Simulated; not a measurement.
Base system: SnSe in the GeS type structure (space group Pnma, No. 62; a = 11.230 Å, b = 4.112 Å, c = 4.236 Å).

Modification: full substitution Se → O, then cell and atoms are relaxed.

Levels (PAW, earlier PAW set): PBEsol-D3(BJ) (420 eV, scalar-relativistic without spin-orbit coupling); r2SCAN (500 eV, no SOC); HSE06 (420 eV, scalar-relativistic without spin-orbit coupling); PBEsol+SOC (420 eV, with spin-orbit coupling).

One geometry, relaxed with PBEsol-D3(BJ), under each level:

The valence-band top lists the three highest levels at Γ (Kramers pairs under SOC), from the VBM.

```csv
level,band gap,lowest conduction level above the VBM at special points,valence-band top at Γ,electron mass
PBEsol-D3(BJ),1.07 eV,Z 1.92 eV; T 1.99 eV; U 2.01 eV; Y 2.06 eV,"0.00, -1.82, -2.25 eV","0.43 mₑ along a, 0.15 mₑ along b, 0.60 mₑ along c (off the special points)"
r2SCAN,1.45 eV,Z 2.22 eV; T 2.33 eV; U 2.31 eV; Y 2.42 eV,–,–
HSE06,1.81 eV,Z 2.64 eV; T 2.72 eV; U 2.74 eV; Γ 3.66 eV (Y not listed at this level),–,–
PBEsol+SOC,1.06 eV,Z 1.91 eV; T 1.97 eV; U 2.00 eV; Y 2.04 eV,"0.00, -1.82, -2.25 eV","0.43 mₑ along a, 0.15 mₑ along b, 0.60 mₑ along c (off the special points)"
```

Single points use the geometry relaxed with PBEsol-D3(BJ). The hybrid gap comes from the SCF mesh plus the semilocal run's edge points and a few special points and is an upper bound. The spin-orbit shifts are approximate. Masses are band curvatures over ±0.01 Å⁻¹ around the edge. Stability against distortions was not tested. As relaxed here, SnO is a hypothetical phase, not in the database extracts checked. SnO changed shape or symmetry markedly on relaxing and may have left the parent's structure type. The program warned that a D3 coordination switch lies within reach, so dispersion energies are less smooth here.
